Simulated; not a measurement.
## Number of neighbours of Ca in related cells

A. CaF2 (fluorite, Fm-3m)
B. CaCl2 (rutile, P4₂/mnm)

Plane-wave PAW calculations with the program, its default PAW set. Each column's cells are at rest at that level. The structures are the rest points that the relaxations reached, not proven lowest. Atoms count as bonded under 1.18 times the sum of their covalent radii (1.35 for H and a metal); two metal atoms count in their first shell alone, and not where both have two or more other neighbours (but for close pairs of Ga, In, Hg or Tl). Mixed cases give the mean and the count of atoms with each number.

```json
[
 {"cell": "A", "PBE": "8", "r2SCAN (own geometry)": "8"},
 {"cell": "B", "PBE": "6", "r2SCAN (own geometry)": "6"}
]
```

With PBE the value of A exceeds that of B by 2. With r2SCAN (own geometry) the value of A exceeds that of B by 2.
